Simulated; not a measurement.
The parent structure is SnSe$_{2}$ in the CdI2 type structure (space group P-3m1, No. 164; a = 3.8403 Å, c = 6.0057 Å; layered, stacked along the Cartesian z axis).

(Cell as relaxed with PBE-D3(BJ).)

Levels (PAW): PBE-D3(BJ) (420 eV, spin-orbit coupling left out); PBEsol-D3(BJ) (420 eV, no SOC).

Each level relaxes its own structure.

```csv
base,PBE-D3(BJ),PBEsol-D3(BJ)
volume per atom,25.57 Å³,23.86 Å³
lattice parameter a,3.840 Å,3.794 Å
band gap,0.36 eV,zero
```

Modification: every Sn is replaced by Pt; the structure is relaxed again.

| quantity | PBE-D3(BJ) | PBEsol-D3(BJ) |
|---|---|---|
| c/a ratio | 1.277 | ? |
| volume per atom | 19.79 Å³ | ? |

Task: Given the PBE-D3(BJ) results, estimate those of PBEsol-D3(BJ).

Result: 
- c/a ratio, PBEsol-D3(BJ): 1.238
- volume per atom, PBEsol-D3(BJ): 18.68 Å³

PBE-D3(BJ)'s c/a ratio lies 0.039 above PBEsol-D3(BJ)'s; PBE-D3(BJ)'s volume per atom lies 1.11 Å³ above PBEsol-D3(BJ)'s (5.9 %). Neither level is exact; PBEsol-D3(BJ) is the comparison here, not a measurement.

Whether these cells are dynamically stable was not tested. All final runs are without spin polarisation. PtSe2 keeps the space group P-3m1 and the CdI2 type structure on relaxing, but its c/a ratio falls markedly from that of SnSe2. Gaps under 0.05 eV, about the width of the smearing, are given as zero. The zero gap of SnSe2 under PBEsol-D3(BJ) is the functional's error rather than a property of the material, which is a semiconductor.
